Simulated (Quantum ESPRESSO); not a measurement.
# σxx against uniaxial strain in bcc Mo (space group 229): C11 (Quantum ESPRESSO, PBE)

```yaml
crystal:
  lattice:
    - [-1.55705, 1.58076, 1.58076]
    - [1.55705, -1.58076, 1.58076]
    - [1.55705, 1.58076, -1.58076]
  atoms:
    - { symbol: Mo, position: [0.00000, 0.00000, 0.00000] }
```

Computed with PBE, PSlibrary PAW (PBE) pseudopotentials (plane waves; Quantum ESPRESSO 7.5). Settings: ecutwfc = 72 Ry; ecutrho = 432 Ry; occupations = smearing; smearing = fermi-dirac; degauss = 0.0036749 Ry; potentials = {Mo: Mo.pbe-spn-kjpaw_psl.1.0.0.UPF}; K_POINTS = automatic 38 38 38 0 0 0; conv_thr = 1e-10 Ry; mixing_beta = 0.7. The cell above is the first row's. The rows stretch one cube axis (x) by the strain ε and hold the other two. Stress is positive in tension. In all rows the k mesh is held.

| ε (%) | σxx (GPa) |
|---|---|
| -1.5 | ? |
| -1.0 | -4.62 |
| -0.5 | -2.18 |
| 0.0 | 0.19 |
| 0.5 | 2.47 |
| 1.0 | 4.69 |
| 1.5 | 6.82 |
| 2.0 | 8.89 |

The 7 complete rows are fitted with a parabola, σxx against ε. Least squares gives σxx = 0.185 + 4.6531·ε - 0.1510·ε². Residuals (row less fit): -0.001, -0.001, 0.005, -0.004, 0.003, -0.005, 0.003; standard error 0.004 (degrees of freedom: 4). The slope at ε = 0, 4.6531 GPa per cent, gives C11 ≈ 100 × 4.6531 = 465 GPa, for the static lattice.

Task: What does the fit predict for σxx at ε = -1.5, and how far is the calculated value from it?

Result: σxx = 0.185 + 4.6531 × (-1.5) - 0.1510 × (-1.5)² = -7.134 GPa. The calculation gives -7.13 GPa, which the fit meets to the printed digits. The row lies outside the fitted rows, so this is an extrapolation. From the scatter of the fitted rows alone, a prediction at this place has a standard error of 0.008 GPa, so the miss is 0.5 times that.

Carrying the step between the two nearest rows on in a straight line would have given -7.06, off by 0.07; series whose last step already gives the withheld value aren't shown. The reference cell has the volume at which an earlier scan in this program and functional put its minimum by a fit. The unstrained cell stands at a pressure of -0.19 GPa, and the constants belong to that pressure. Spin polarisation is off. Without a gap such slopes are sensitive to mesh and smearing. Cutoffs and mesh are single choices, not tested for convergence of this quantity. Series with a scatter that would blur these digits, or in which a gap closes, are not shown. Strain series were run only where this level's volume lies within 10 % of a first guess from the measured size.
